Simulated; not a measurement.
The parent structure is AlAs in the zinc blende structure (space group F-43m, No. 216; a = 5.728 Å).

(Cell as relaxed with PBE.)

Levels (PAW): PBE (420 eV, without spin-orbit coupling); r2SCAN (500 eV, no spin-orbit coupling).

Each level relaxes its own structure.

```
base                      PBE    r2SCAN
-------------------  --------  --------
volume per atom      23.50 Å³  22.88 Å³
lattice parameter a   5.728 Å   5.678 Å
band gap              1.50 eV   1.82 eV
```

One thing is altered: cell and atoms relaxed at a pressure of 3 GPa.

| quantity | PBE | r2SCAN |
|---|---|---|
| lattice parameter a | 5.651 Å | 5.609 Å |
| mean gap deformation potential ΔEg/Δln V | +1.7 eV | +1.5 eV |
| smallest direct gap | 2.10 eV | 2.95 eV |

PBE's lattice parameter a lies 0.042 Å above r2SCAN's (0.7 %); PBE's smallest direct gap lies 0.85 eV below r2SCAN's. Neither level is exact; r2SCAN is the comparison here, not a measurement.

Load acts through the strain it causes; cell and atoms are relaxed under it. Whether these cells are dynamically stable was not tested. Tetrahedral semiconductors of this kind turn to denser phases somewhere between about 1 and 50 GPa; those were not computed, so compressed cells here can lie past the real transition.
